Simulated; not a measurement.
# Short convergence ladders for LuBr₃ (P3m1, 8 atoms in the cell)

```
LuBr3
1.0
   10.17123     0.00000     0.00000
   -5.08562     8.80855     0.00000
    0.00000     0.00000     3.64346
Lu Br
2 6
Direct
  0.33333   0.66667   0.76372
  0.66667   0.33333   0.25000
  0.21557   0.43115   0.25000
  0.78443   0.56885   0.75000
  0.78443   0.21557   0.75000
  0.21557   0.78443   0.25000
  0.56885   0.78443   0.25000
  0.43115   0.21557   0.75000
```

Base method: PBEsol, default PAW files made with PBE (plane waves).

Base settings: basis.ecutwfc = 420 eV; kpoints.mp_grid.grid = 1 1 3; hamiltonian.xc = pbesol; hamiltonian.pseudopotentials = {kind: paw} (the program's default PAW files); scf.occupations.method = fixed.

The count of work is k-points × plane waves × bands × iterations; it is no time. Core times come from one kind of shared machine, to one figure; runs under 30 s give none.

**The cutoff for other potential files**

Level: DFT, PBEsol, plane waves, harder PAW files (source: dft) made with PBE.

In this ladder: hamiltonian.pseudopotentials = {kind: paw, source: dft}.

The second cell is the first with its lattice scaled by 0.98.

The mesh stays at the base's, so the ladder's end is converged at best in this setting alone.

The first pressure column holds the program's estimate of the finite-basis (Pulay) stress, which hides part of the cutoff error; the other is without it.

Only quantities that move along the ladder and can be compared are tabulated; the gap is left out on so coarse a mesh.

| basis.ecutwfc | free energy less the last step's (meV/atom) | energy of the compressed cell less the first (meV/atom) | pressure (GPa) | pressure without the Pulay estimate (GPa) | largest difference of a force vector from the last step's (eV/Å) | count of work / last |
|---|---|---|---|---|---|---|
| 305 eV | 19049.24 | -275.83 | -2.12 | -485.37 | 1.041 | 0.099 |
| 375 eV | 2234.96 | -73.66 | -0.34 | -67.54 | 0.080 | 0.14 |
| 475 eV | 83.98 | 9.86 | -0.41 | -4.21 | 0.006 | 0.21 |
| 580 eV | 1.05 | 8.45 | -0.42 | -0.48 | 0.000 | 0.28 |
| 680 eV | 0.41 | 8.49 | -0.42 | -0.43 | 0.000 | 0.35 |
| 815 eV | 0.24 | 8.49 | -0.42 | -0.42 | 0.000 | 0.46 |
| 1020 eV | 0.09 | 8.49 | -0.42 | -0.42 | 0.000 | 0.65 |
| 1360 eV | 0.00 | 8.49 | -0.42 | -0.42 | 0.000 | 1.0 |

Coarsest basis.ecutwfc that holds the forces within 0.005 eV/Å of the last step, with all finer ones: 580 eV, at 0.28 of the last step's count of work; the step before is off by 0.006 eV/Å.

Coarsest basis.ecutwfc that holds the pressure without the Pulay estimate within 1 GPa of the last step, with all finer ones: 580 eV, at 0.28 of the last step's count of work; the step before is off by 3.8 GPa.

Coarsest basis.ecutwfc that holds the free energy within 2 meV/atom of the last step, with all finer ones: 580 eV, at 0.28 of the last step's count of work; the step before is off by 84 meV/atom.

The energy difference between the two cells stays within 1 meV/atom of the last step's from 580 eV on, the total only from 680 eV on: much of the error is common to both cells and cancels.

At the lowest cutoff the pressure without the Pulay estimate lies 485 GPa under the last step's, the usual sign of Pulay stress in an incomplete plane-wave basis.

**The relaxed cell against the cutoff**

On LuBr3 (P6_3/mmc, 8 atoms in the cell): atoms on their sites.

In this ladder: relax = cell and atoms.

The mesh stays at the base's, so the ladder's end is converged at best in this setting alone.

Only quantities that move along the ladder and can be compared are tabulated; the gap is left out on so coarse a mesh.

```tsv
basis.ecutwfc	relaxed volume (Å³/atom)	relaxation steps	core time / last (rough)
250 eV	42.303	40	0.8
295 eV	41.938	11	–
355 eV	42.150	6	–
420 eV	43.943	8	0.4
505 eV	43.839	8	0.4
630 eV	44.102	8	0.7
840 eV	44.105	8	1
```

Coarsest basis.ecutwfc that holds the relaxed volume within 0.221 Å³/atom of the last step, with all finer ones: 630 eV; the step before is off by 0.27 Å³/atom.

At the lowest cutoff the cell relaxes to a volume 4.1 % smaller than at the highest. The program relaxes on a stress corrected for the finite basis.

On the base run: the starting cell comes from a database of computed structures (which also holds hypothetical and non-ambient phases and stackings), without a prior relaxation at this level. Its lattice was rescaled by up to half a per cent. One atom was moved a little off its site on purpose.

Left out of this page: 1 run of the series failed or unconverged.

Keys are those of the program.
